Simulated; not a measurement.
Take InSe in the beta-GaS type structure (space group P6_3/mmc, No. 194; a = 4.017 Å, c = 16.933 Å; layered, stacked along the Cartesian z axis) as the base.

The values are results of r2SCAN+rVV10 (PAW, spin-orbit coupling left out), not measurements.

For the base:

```
Property                             Value
-----------------------------  -----------
Shortest interatomic distance      2.643 Å
Density                         5.44 g/cm³
Gap character                  direct at Γ
```

Now apply this change: the layers are restacked (one layer a cell, next layer shifted by a/√3 one way, start R3m; a/√3 is a third of the long diagonal of a hexagonal layer's cell, and shifts in brackets are in units of the in-plane vectors) and relaxed.

Starting cell:

```yaml
crystal:
  lattice:
    - [-2.00829, -3.47846, 0.00000]
    - [-4.01657, 0.00000, 0.00000]
    - [-2.00829, -1.15949, -8.46632]
  atoms:
    - { symbol: Se, position: [0.66667, 0.66667, 0.00000] }
    - { symbol: In, position: [0.38329, 0.38329, 0.85014] }
    - { symbol: In, position: [0.49297, 0.49297, 0.52110] }
    - { symbol: Se, position: [0.87625, 0.87625, 0.37124] }
```

### Question
How does this affect the shortest interatomic distance, density and gap character?

### Answer
The shortest interatomic distance hardly moves (2.643 Å against 2.644 Å); the density grows by 0.02 g/cm³ to 5.46 g/cm³; the gap character goes from direct at Γ to direct at T. This is a change of label rather than of character: T is the zone boundary along the stacking axis of the one-layer cell, which the base's two-layer cell folds onto Γ.

Stability against distortions was not tested. Labels are those of the standard path for the cell's own space group.
